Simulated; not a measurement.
**fcc Pd: the defect S on the Pd site**

The numbers are results of PBE, PAW (plane waves to 420 eV), not measurements. Details: 32-site cell; 6×6×6 shifted k-points; start: the Pd site; finite-size errors of tenths of an eV; the relaxation kept the symmetry of the starting site.

Neighbours after relaxation, in Å: of the S atom: Pd 2.77, Pd 2.77, Pd 2.77, Pd 2.77, Pd 2.77, Pd 2.77, Pd 2.77, Pd 2.77 (the shell may go on).

Formation energies E_f are those of the neutral cell. Chemical conditions: host crystal and elements as references (Δμ(Pd) = 0.00 eV, Δμ(S) = 0.00 eV; S taken from its element, since no compound that bounds it was computed at this level; only phases computed here count, gases as isolated molecules at 0 K). Reference phases: Pd: fcc Pd, S: S8 molecule in a box.

| charge | moment (μB) | point group | largest move off a lattice site (Å) | E_f, host crystal and elements as references (eV) |
|---|---|---|---|---|
| 0 | not spin-polarised | Oh | 0.02 | 0.35 |

Point groups are those of the whole cell at tolerances of 0.03 and 0.1 Å ("near" where only the looser one holds); none is given for unsettled states.

All states together cost roughly 5 core-minutes.
